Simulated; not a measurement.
GdSi (Pnma, No. 62)

Level of theory: LDA (plane waves, PAW).

Settings: plane-wave cutoff 500 eV, 8×10×6 k mesh (along the axes of the cell as run), Fermi–Dirac smearing 0.05 eV, spin-polarised start, scalar-relativistic PAW data made under PBE.

Cell (relaxed at this level):

Space group Pnma (No. 62); a = 7.8300 Å, b = 3.8003 Å, c = 5.6415 Å, α = β = γ = 90.00°

| atom | site | symmetry | x | y | z |
|---|---|---|---|---|---|
| Gd | 4c | .m. | 0.1793 | 0.2500 | 0.8855 |
| Si | 4c | .m. | 0.0364 | 0.2500 | 0.3733 |

For GdSi (Pnma, No. 62), the band gap is zero (no gap).

Note: the magnetic order was assumed to be ferromagnetic (all Gd moments parallel), not searched for or taken from measurement; the 4f shell is treated without U or exact exchange, so its levels and filling can be wrong; the volume lies 5 % below that of the published cell.

Spin–orbit coupling is not included.

Static lattice: no zero-point or thermal effects.

The program is a code for electronic structure.
